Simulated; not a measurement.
## Sr: response to strain

Take Sr in the fcc (Cu type) structure (space group Fm-3m, No. 225; a = 6.0289 Å) as the base. Axes: x, y, z lie along the cube axes.

Strains are applied to the cell and any free atomic positions relax.

Level of theory: PBE, no spin-orbit coupling.

Notes on the quantities. energy relative to the base: free energy F; pressure: mean of the normal stresses, compression positive.

```csv
case,energy relative to the base,volume per atom,pressure
base,0 meV/atom,54.78 Å³,0.0 GPa
uniaxial strain ε_zz = −3.00 %,+2.3 meV/atom,53.14 Å³,0.4 GPa
uniaxial strain ε_zz = −2.50 %,+1.6 meV/atom,53.42 Å³,0.3 GPa
uniaxial strain ε_zz = −2.00 %,+1.1 meV/atom,53.69 Å³,0.2 GPa
uniaxial strain ε_zz = −1.50 %,+0.6 meV/atom,53.96 Å³,0.2 GPa
uniaxial strain ε_zz = −1.00 %,+0.3 meV/atom,54.24 Å³,0.1 GPa
uniaxial strain ε_zz = +0.50 %,0.0 meV/atom,55.06 Å³,0.0 GPa
uniaxial strain ε_zz = +2.00 %,+0.9 meV/atom,55.88 Å³,___
uniaxial strain ε_zz = +2.50 %,___,56.15 Å³,-0.3 GPa
uniaxial strain ε_zz = +3.00 %,+2.2 meV/atom,56.43 Å³,-0.3 GPa
```

Question: Complete the table.

Answer: 
- uniaxial strain ε_zz = +2.00 %, pressure: -0.2 GPa
- uniaxial strain ε_zz = +2.50 %, energy relative to the base: +1.5 meV/atom

No phonon test of stability was made.
